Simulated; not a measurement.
A set of related cells and their work function (top / bottom face where they differ).

Cell A: a slab of Rh (fcc, Fm-3m) cut along (111), 13 atoms, hexagonal cell of 4.69 Å (19.1 Å²), symmetry P31m within 0.02 Å, 8.7 Å thick under 16 Å of vacuum, in-plane vectors held at the crystal's; planes from bottom to top: Rh3 × 4 | I; added, foreign or displaced atoms, above the top plane: I bound to 3 Rh at 2.69 Å; spin state with PBE: run without spin, k-point mesh 11×11×1.
```
CELL_PARAMETERS angstrom
      4.69334     0.00000     0.00000
      2.34667     4.06455     0.00000
      0.00000     0.00000    24.86577
ATOMIC_POSITIONS crystal
  Rh 0.99988 0.00000 0.32397
  Rh 0.33333 0.00000 0.41030
  Rh 0.99937 0.33396 0.49942
  Rh 0.99485 0.00000 0.58728
  Rh 0.33333 0.33345 0.32397
  Rh 0.66667 0.33333 0.41179
  Rh 0.33333 0.66604 0.49942
  Rh 0.33333 0.33848 0.58728
  Rh 0.66679 0.66655 0.32397
  Rh 0.00000 0.66667 0.41179
  Rh 0.66729 0.00000 0.49942
  Rh 0.67182 0.66152 0.58728
  I  0.33333 0.00000 0.67468
```

Cell B: a slab of Ni (fcc, Fm-3m) cut along (111), 13 atoms, hexagonal cell of 4.31 Å (16.1 Å²), symmetry P31m within 0.02 Å, 8.2 Å thick under 16 Å of vacuum, in-plane vectors held at the crystal's; planes from bottom to top: Ni3 × 4 | I; added, foreign or displaced atoms, above the top plane: I bound to 3 Ni at 2.59 Å; spin state with PBE: parallel moments, net moment 8.0 μB a cell, k-point mesh 12×12×1.
```
CELL_PARAMETERS angstrom
      4.31230     0.00000     0.00000
      2.15615     3.73456     0.00000
      0.00000     0.00000    24.28308
ATOMIC_POSITIONS crystal
  Ni 0.99982 0.00000 0.33080
  Ni 0.33333 0.00000 0.41328
  Ni 0.99839 0.33495 0.49698
  Ni 0.99651 0.00000 0.57976
  Ni 0.33333 0.33351 0.33080
  Ni 0.66667 0.33333 0.41339
  Ni 0.33333 0.66505 0.49698
  Ni 0.33333 0.33682 0.57976
  Ni 0.66685 0.66649 0.33080
  Ni 0.00000 0.66667 0.41339
  Ni 0.66828 0.00000 0.49698
  Ni 0.67015 0.66318 0.57976
  I  0.33333 0.00000 0.66809
```

Cell C: a slab of Pd (fcc, Fm-3m) cut along (111), 13 atoms, hexagonal cell of 4.83 Å (20.2 Å²), symmetry P31m within 0.02 Å, 9.0 Å thick under 16 Å of vacuum, in-plane vectors held at the crystal's; planes from bottom to top: Pd3 × 4 | I; added, foreign or displaced atoms, above the top plane: I bound to 3 Pd at 2.69 Å; spin state with PBE: run without spin, k-point mesh 11×11×1.
```
Pd12I
1.0
    4.83227     0.00000     0.00000
    2.41613     4.18487     0.00000
    0.00000     0.00000    25.07415
Pd I
12 1
Direct
  0.99969   0.00000   0.31944
  0.33333   0.00000   0.41051
  0.99783   0.33551   0.50094
  0.99197   0.00000   0.59191
  0.33333   0.33364   0.31944
  0.66667   0.33333   0.41038
  0.33333   0.66449   0.50094
  0.33333   0.34137   0.59191
  0.66698   0.66636   0.31944
  0.00000   0.66667   0.41038
  0.66884   0.00000   0.50094
  0.67470   0.65863   0.59191
  0.33333   0.00000   0.67671
```

Cell D: a slab of Pt (fcc, Fm-3m) cut along (111), 13 atoms, hexagonal cell of 4.86 Å (20.5 Å²), symmetry P31m within 0.02 Å, 9.1 Å thick under 16 Å of vacuum, in-plane vectors held at the crystal's; planes from bottom to top: Pt3 × 4 | I; added, foreign or displaced atoms, above the top plane: I bound to 3 Pt at 2.75 Å; spin state with PBE: run without spin, k-point mesh 11×11×1.
```xyz
13
Lattice="4.8645 0.0000 0.0000 2.4322 4.2128 0.0000 0.0000 0.0000 25.1448" Properties=species:S:1:pos:R:3 pbc="T T T"
Pt    -0.0010     0.0000     8.0018
Pt     1.6215     0.0000    10.3314
Pt     0.8001     1.4227    12.5861
Pt    -0.0553     0.0000    14.8867
Pt     2.4327     1.4051     8.0018
Pt     4.0537     1.4043    10.2994
Pt     3.2323     2.7900    12.5861
Pt     2.4599     1.4521    14.8867
Pt     4.8650     2.8077     8.0018
Pt     1.6215     2.8085    10.2994
Pt     3.2643     0.0000    12.5861
Pt     4.8921     2.7606    14.8867
I      1.6215     0.0000    17.0672
```

All numbers come from an electronic-structure code, plane waves with PAW, its PAW set soft_1, cutoff 420 eV. The structures are at rest with PBE, within the held lattices. Neutral cells; Fermi-Dirac smearing of at most 0.10 eV in the solids, energies taken to zero width. The structures are the rest points that the relaxations reached, not proven lowest. The runs are scalar-relativistic, without spin-orbit coupling. No Hubbard U is applied. Spin states are those reached from the starting moments, not proven ground states. No correction for cell size. A dispersion term ran beside these levels; it doesn't touch the electrons. Vacuum level less Fermi level; the slabs are metallic.

Problem. Predict the work function (top / bottom face where they differ) (eV) of each cell with PBE.

Solution. 
| cell | PBE |
|---|---|
| A | 4.16 / 5.13 |
| B | 4.38 / 5.07 |
| C | 4.67 / 5.23 |
| D | 4.38 / 5.69 |

With PBE the top face's value is lowest for A and highest for C.
